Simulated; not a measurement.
**PBE against r2SCAN: PbSe, biaxial strain +0.55 %, plane normal [001], relaxed out of plane**

Start from PbSe in the rock salt structure (space group Fm-3m, No. 225; a = 6.218 Å). Axes: x, y, z lie along the cube axes.

(Cell as relaxed with PBE.)

Levels (PAW, earlier PAW set): PBE (420 eV, no spin-orbit coupling); r2SCAN (500 eV, no spin-orbit coupling).

Each level relaxes its own structure.

```
base                      PBE    r2SCAN
-------------------  --------  --------
volume per atom      30.05 Å³  29.47 Å³
lattice parameter a   6.218 Å   6.178 Å
band gap              0.44 eV   0.67 eV
```

One thing is altered: biaxial strain +0.55 %, plane normal [001], relaxed out of plane (Cartesian); in-plane vectors clamped, the third vector and the atoms free.

| quantity | PBE | r2SCAN |
|---|---|---|
| electron mass | 0.16 mₑ along k, 0.12 mₑ across (at L) | [?] |
| band gap | 0.47 eV | [?] |
| out-of-plane strain | -0.12 % | [?] |

Problem. Predict the r2SCAN column.

Solution. 
- electron mass, r2SCAN: 0.20 mₑ along k, 0.14 mₑ across (at L)
- band gap, r2SCAN: 0.70 eV
- out-of-plane strain, r2SCAN: -0.12 %

PBE's band gap lies 0.235 eV below r2SCAN's; the two agree on the out-of-plane strain. Neither level is exact; r2SCAN is the comparison here, not a measurement.

Spin-orbit coupling, missing from the scalar runs, can matter with Pb. Effective masses come from finite differences of ±0.01 Å⁻¹. Along k means along the line from Γ to the band edge. Whether these cells are dynamically stable was not tested.
